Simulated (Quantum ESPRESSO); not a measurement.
## Worked example: self-consistent single point of a (001) slab of Zr (cut from a parent of space group no. 194; 4 atoms in the cell) in Quantum ESPRESSO

Method: PBE, SSSP 1.1.2 efficiency (PBE) pseudopotentials (plane waves; Quantum ESPRESSO 7.5).

The input file:

```fortran
&CONTROL
 calculation = 'scf'
 prefix = 'pwscf'
 outdir = './tmp'
 pseudo_dir = './'
 tprnfor = .true.
 tstress = .true.
/
&SYSTEM
 ibrav = 4
 celldm(1) = 6.17751778
 celldm(3) = 6.6591890957
 nat = 4
 ntyp = 1
 ecutwfc = 40
 ecutrho = 320
 occupations = 'smearing'
 smearing = 'cold'
 degauss = 0.019992
/
&ELECTRONS
 conv_thr = 1.0e-11
 mixing_beta = 0.5
/
ATOMIC_SPECIES
Zr    91.2240  Zr_pbe_v1.uspp.F.UPF
ATOMIC_POSITIONS {crystal}
Zr    0.00000000    0.00000000    0.67844000
Zr    0.00000000    0.00000000    0.44052300
Zr    0.33333333    0.66666667    0.32156000
Zr    0.66666667    0.33333333    0.55948200
K_POINTS {automatic}
9 9 1  0 0 0
```

Output, abridged:

```
     G-vector sticks info
     --------------------
     sticks:   dense  smooth     PW     G-vecs:    dense   smooth      PW
     Sum         847     421    121               131785    46533    7819

     bravais-lattice index     =            4
     lattice parameter (alat)  =       6.1775  a.u.
     unit-cell volume          =    1359.5463 (a.u.)^3
     number of atoms/cell      =            4
     number of atomic types    =            1
     number of electrons       =        48.00
     number of Kohn-Sham states=           29
     kinetic-energy cutoff     =      40.0000  Ry
     charge density cutoff     =     320.0000  Ry
     scf convergence threshold =      1.0E-11
     mixing beta               =       0.5000
     number of iterations used =            8  plain     mixing
     Exchange-correlation= SLA  PW   PBE  PBE
                           (   1   4   3   4   0   0   0)

     crystal axes: (cart. coord. in units of alat)
               a(1) = (   1.000000   0.000000   0.000000 )
               a(2) = (  -0.500000   0.866025   0.000000 )
               a(3) = (   0.000000   0.000000   6.659189 )

     reciprocal axes: (cart. coord. in units 2 pi/alat)
               b(1) = (  1.000000  0.577350 -0.000000 )
               b(2) = (  0.000000  1.154701  0.000000 )
               b(3) = (  0.000000 -0.000000  0.150168 )

     ./Zr_pbe_v1.uspp.F.UPF
     Pseudo is Ultrasoft + core correction, Zval = 12.0
     Using radial grid of  887 points,  6 beta functions with:
     Q(r) pseudized with  6 coefficients,  rinner =    1.200   1.200   1.200
                                                       1.200   1.200

     atomic species   valence    mass     pseudopotential
     Zr               12.00    91.22400     Zr( 1.00)

      6 Sym. Ops. (no inversion) found

   Cartesian axes

     site n.     atom                  positions (alat units)
         1        Zr     tau(   1) = (   0.0000000   0.0000000   4.5178603  )
         2        Zr     tau(   2) = (   0.0000000   0.0000000   2.9335260  )
         3        Zr     tau(   3) = (  -0.0000000   0.5773503   2.1413288  )
         4        Zr     tau(   4) = (   0.5000000   0.2886751   3.7256964  )

     number of k points=    12  Marzari-Vanderbilt smearing, width (Ry)=  0.0200
                       cart. coord. in units 2pi/alat
        k(    1) = (   0.0000000   0.0000000   0.0000000), wk =   0.0246914
        k(    2) = (   0.0000000   0.1283001   0.0000000), wk =   0.1481481
        k(    3) = (   0.0000000   0.2566001   0.0000000), wk =   0.1481481
   [... 9 lines left out ...]

     Dense  grid:   131785 G-vectors     FFT dimensions: (  36,  36, 240)

     Smooth grid:    46533 G-vectors     FFT dimensions: (  25,  25, 180)

     Initial potential from superposition of free atoms

     starting charge      47.9914, renormalised to      48.0000

     negative rho (up, down):  2.467E-01 0.000E+00

     Self-consistent Calculation

     iteration #  1     ecut=    40.00 Ry     beta= 0.50
     Davidson diagonalization with overlap
     ethr =  1.00E-02,  avg # of iterations =  2.0

     negative rho (up, down):  2.477E-01 0.000E+00

     total energy              =    -393.81433570 Ry
     estimated scf accuracy    <       3.94788190 Ry

     iteration #  2     ecut=    40.00 Ry     beta= 0.50
     Davidson diagonalization with overlap
     ethr =  8.22E-03,  avg # of iterations =  8.5

     negative rho (up, down):  2.475E-01 0.000E+00

     total energy              =    -392.28868719 Ry
     estimated scf accuracy    <     139.74970772 Ry

     iteration #  3     ecut=    40.00 Ry     beta= 0.50
     Davidson diagonalization with overlap
     ethr =  8.22E-03,  avg # of iterations =  4.2

     negative rho (up, down):  2.472E-01 0.000E+00

     total energy              =    -395.96497890 Ry
     estimated scf accuracy    <      31.55293453 Ry

   [... 19 blocks of this kind left out ...]

     iteration # 23     ecut=    40.00 Ry     beta= 0.50
     Davidson diagonalization with overlap
     ethr =  1.00E-13,  avg # of iterations =  4.8

     negative rho (up, down):  2.504E-01 0.000E+00

     total energy              =    -396.46313999 Ry
     estimated scf accuracy    <          3.3E-11 Ry

     iteration # 24     ecut=    40.00 Ry     beta= 0.50
     Davidson diagonalization with overlap
     ethr =  1.00E-13,  avg # of iterations =  1.0

     negative rho (up, down):  2.504E-01 0.000E+00

     End of self-consistent calculation

          k = 0.0000 0.0000 0.0000 (  5831 PWs)   bands (ev):

   -44.6304 -44.6202 -44.2697 -44.1999 -22.8675 -22.7833 -22.3895 -22.2981
   -22.2981 -22.2932 -22.2932 -22.0068 -21.9683 -21.9683 -21.9016 -21.9016
    -0.6924   0.1207   1.0327   1.5490   4.3414   4.5317   4.8877   5.2639
     5.2640   5.3145   5.3299   5.3301   5.4209

          k = 0.0000 0.1283 0.0000 (  5811 PWs)   bands (ev):

   -44.6218 -44.6115 -44.2597 -44.1936 -22.8445 -22.7716 -22.4229 -22.3729
   -22.3346 -22.3154 -22.3105 -22.0607 -21.9880 -21.9861 -21.9654 -21.9143
    -0.3711   0.4309   1.3479   1.8619   4.2244   4.4482   4.5762   4.8151
     4.9462   5.1256   5.3266   5.5187   5.5682

   [... 10 blocks of this kind left out ...]

     the Fermi energy is     4.4709 ev

!    total energy              =    -396.46313999 Ry
     estimated scf accuracy    <          1.3E-12 Ry
     smearing contrib. (-TS)   =      -0.00402664 Ry
     internal energy E=F+TS    =    -396.45911335 Ry

     The total energy is F=E-TS. E is the sum of the following terms:
     one-electron contribution =   -1788.05757683 Ry
     hartree contribution      =     895.30366536 Ry
     xc contribution           =     -70.77329629 Ry
     ewald contribution        =     567.06809441 Ry

     convergence has been achieved in  24 iterations

     negative rho (up, down):  2.504E-01 0.000E+00

     Forces acting on atoms (cartesian axes, Ry/au):

     atom    1 type  1   force =     0.00000000    0.00000000   -0.02058328
     atom    2 type  1   force =     0.00000000    0.00000000   -0.02328969
     atom    3 type  1   force =     0.00000000    0.00000000    0.02060604
     atom    4 type  1   force =     0.00000000    0.00000000    0.02326693

     Total force =     0.043955     Total SCF correction =     0.000006

     negative rho (up, down):  2.504E-01 0.000E+00
          total   stress  (Ry/bohr**3)                   (kbar)     P=      -27.24
  -0.00020819   0.00000000   0.00000000          -30.63        0.00        0.00
   0.00000000  -0.00020819   0.00000000            0.00      -30.63        0.00
   0.00000000   0.00000000  -0.00013907            0.00        0.00      -20.46

   JOB DONE.
```

The run converged in 24 iterations.

The starting cell was generated: these elements placed on a structure prototype, without a prior relaxation; it need not be a known phase or ordering of this composition. The slab is cut from that crystal, and its faces are unrelaxed. Its lattice was rescaled in the plane by a random factor within 2.5 % of one. The two faces of this cut differ, and no dipole correction was used.

Cost on one core of a shared machine: roughly 90 s.
